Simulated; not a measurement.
```yaml
crystal:
  lattice:
    - [4.39963, 0.00000, 0.00000]
    - [0.00000, 6.20110, 0.00000]
    - [0.00000, 0.00000, 33.82408]
  atoms:
    - { symbol: In, position: [0.00000, 0.00960, 0.00143] }
    - { symbol: P, position: [0.50000, 0.24020, 0.99864] }
    - { symbol: In, position: [0.50000, 0.49505, 0.05941] }
    - { symbol: P, position: [0.00000, 0.73630, 0.05962] }
    - { symbol: In, position: [0.00000, 0.99569, 0.12055] }
    - { symbol: P, position: [0.50000, 0.23767, 0.12051] }
    - { symbol: In, position: [0.50000, 0.49538, 0.18134] }
    - { symbol: P, position: [0.00000, 0.73737, 0.18136] }
    - { symbol: In, position: [0.00000, 0.99588, 0.24221] }
    - { symbol: P, position: [0.50000, 0.23744, 0.24221] }
    - { symbol: In, position: [0.50000, 0.49538, 0.30308] }
    - { symbol: P, position: [0.00000, 0.73737, 0.30305] }
    - { symbol: In, position: [0.00000, 0.99569, 0.36386] }
    - { symbol: P, position: [0.50000, 0.23767, 0.36390] }
    - { symbol: In, position: [0.50000, 0.49505, 0.42500] }
    - { symbol: P, position: [0.00000, 0.73630, 0.42480] }
    - { symbol: In, position: [0.00000, 0.00960, 0.48298] }
    - { symbol: P, position: [0.50000, 0.24020, 0.48577] }
    - { symbol: Cd, position: [0.50000, 0.49516, 0.54557] }
    - { symbol: Se, position: [0.00000, 0.75705, 0.54827] }
    - { symbol: Cd, position: [0.00000, 0.01303, 0.61305] }
    - { symbol: Se, position: [0.50000, 0.26192, 0.61296] }
    - { symbol: Cd, position: [0.50000, 0.51182, 0.67761] }
    - { symbol: Se, position: [0.00000, 0.76082, 0.67751] }
    - { symbol: Cd, position: [0.00000, 0.01173, 0.74221] }
    - { symbol: Se, position: [0.50000, 0.26079, 0.74221] }
    - { symbol: Cd, position: [0.50000, 0.51182, 0.80680] }
    - { symbol: Se, position: [0.00000, 0.76082, 0.80690] }
    - { symbol: Cd, position: [0.00000, 0.01303, 0.87136] }
    - { symbol: Se, position: [0.50000, 0.26192, 0.87145] }
    - { symbol: Cd, position: [0.50000, 0.49516, 0.93884] }
    - { symbol: Se, position: [0.00000, 0.75705, 0.93614] }
```

Methods: PBE (plane waves to 420 eV, PAW); r2SCAN (plane waves to 500 eV, PAW). Geometries and values that name no level are of the first. No spin–orbit coupling; PBE gaps are too small against experiment. Its k-point mesh 6×4×1, Fermi–Dirac width 0.01 eV.

Question: This cell holds two materials in layers. Name them, and give its gap and band alignment.

Answer: A (110) superlattice of 9 layers of InP and 7 of CdSe (both in the zinc blende type), in-plane lattice that of GaSb; the cell holds In9P9Cd7Se7 (CdSe held in this type, which need not be the stable form); the substrate's cell, relaxed on its own mesh, departs from cubic by 0.3 %. Offsets are the edge of CdSe less that of InP.
```
Item                                                                                              Result
-----------------------------------------------------------------------  -------------------------------
strain of bulk InP held on this lattice, in plane and along the normal   +4.41 and +4.06 %, then -2.27 %
strain of bulk CdSe held on this lattice, in plane and along the normal  +0.42 and +0.08 %, then -0.24 %
PBE gap of the superlattice over the mesh and listed points off it                               0.12 eV
r2SCAN gap of the superlattice over the mesh and listed points off it                            0.52 eV
valence offset (r2SCAN)                                                                         -0.59 eV
conduction offset (r2SCAN)                                                                      +0.14 eV
alignment (r2SCAN)                                                                   type I (straddling)
```
